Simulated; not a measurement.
Model: Si(100) 2x1 dimer surface, one row of 4 dimers, 5 layers, bottom layer H-capped and fixed, every top atom capped by H; cell 7.7 x 15.3 Å; one H replaced by OH; about 5 Å thick over the host's atoms, 24 atoms held; the lower dihydride is canted and the layers over it are shifted sideways by a few tenths of an Å, alike in all states. Level of theory: PBE-D3(BJ) (plane waves to 420 eV, PAW). Sampling: 2x1x1 k points. The slab states were run without spin polarisation. No Hubbard U. Results hold for this slab, coverage and mesh. Energies are static: no zero-point or thermal part. Each state was relaxed from one prepared geometry.

End state of this step: H2O attacks the fragment of TiCl4 (once exchanged) and HCl forms. Atoms near the product:

```
atom    x (Å)   y (Å)   z (Å)
------  -----  ------  ------
H(61)   8.807  12.130   9.012
H(62)   4.618  12.122   9.012
O(63)   4.659   8.285   9.125
Ti(a0)  5.001   7.528  10.680
Cl(a2)  6.777  11.479  11.032
Cl(a3)  6.791   6.239  10.497
Cl(a4)  3.247   6.337  11.305
O(b0)   5.327   8.885  11.870
H(b1)   6.111  10.397  11.386
H(b2)   5.495   8.751  12.817
```

What energy does it take to move HCl into the gas, one a cell, with the surface relaxed behind it, and what are its closest contacts before it leaves?

0.33 eV. Its closest contacts to the rest of the cell: H(b1)...O(b0) 1.77 Å, H(b1)...H(b2) 2.27 Å, Cl(a2)...H(61) 2.94 Å.
